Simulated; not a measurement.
Consider TiAl (space group P4/mmm, No. 123; a = 2.766 Å, c = 4.002 Å; relaxed with 0.1 eV smearing). Axes: x, y, z lie along a, b, c of the conventional cell.

Calculations: plane-wave PAW DFT at the LDA level (unnamed code 420 eV), without spin-orbit coupling.

Strains are applied to the cell and any free atomic positions relax; under biaxial strain the out-of-plane vector relaxes too.

One change was made to it. Results:

The pressure (mean of the normal stresses, compression positive) goes from zero to 2.5 GPa.

Q: What was done to the base?
A. biaxial strain −2.50 %, plane normal [001], relaxed out of plane
B. biaxial strain +1.00 %, plane normal [001], relaxed out of plane
C. biaxial strain +3.00 %, plane normal [001], relaxed out of plane
D. biaxial strain −2.00 %, plane normal [001], relaxed out of plane
E. biaxial strain +1.50 %, plane normal [001], relaxed out of plane

A: D, biaxial strain −2.00 %, plane normal [001], relaxed out of plane. The shortest interatomic distance, which equals a, shrinks from 2.766 Å to 2.711 Å. For comparison, the pressure in the other runs: biaxial strain +1.50 %, plane normal [001], relaxed out of plane gives -1.5 GPa; biaxial strain +1.00 %, plane normal [001], relaxed out of plane gives -1.1 GPa; biaxial strain −2.50 %, plane normal [001], relaxed out of plane gives 3.2 GPa; biaxial strain +3.00 %, plane normal [001], relaxed out of plane gives -2.8 GPa.

Stability against distortions was not tested. All final runs are without spin polarisation.
